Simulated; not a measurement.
Start from CsSnBr3 in the cubic perovskite structure (space group Pm-3m, No. 221; a = 5.7645 Å).

The change: cell and atoms relaxed at a pressure of 3 GPa.

Levels (PAW): PBEsol (420 eV, no spin-orbit coupling); PBEsol+SOC (420 eV, with spin-orbit coupling).

The geometry is relaxed with PBEsol.

* **PBEsol gap character**: absent
* **PBEsol band gap**: zero
* **PBEsol pressure**: 3.0 GPa

Q: Predict the gap character, hole mass, band gap and pressure from PBEsol+SOC.

A: The gap character goes from absent to indirect, R → R–M (29 % along); the hole mass amounts to about 0.85 mₑ (at R, the same in all directions by cubic symmetry); the band gap changes from zero to 0.34 eV; the pressure remains 3.0 GPa.

Single points use the geometry relaxed with PBEsol. A case with no gap was solved on a k-mesh chosen for an insulator, which is coarse for it. Differences between runs with and without spin-orbit coupling are approximate. Load acts through the strain it causes; cell and atoms are relaxed under it. Masses are band curvatures over ±0.01 Å⁻¹ around the edge. No phonon test of stability was made. The runs without spin-orbit coupling are not spin-polarised. Many cubic perovskites are stable only at high temperature; tilts and polar distortions were not tested. A zero or small gap of CsSnBr3 can be the functional's error rather than a property of the material.
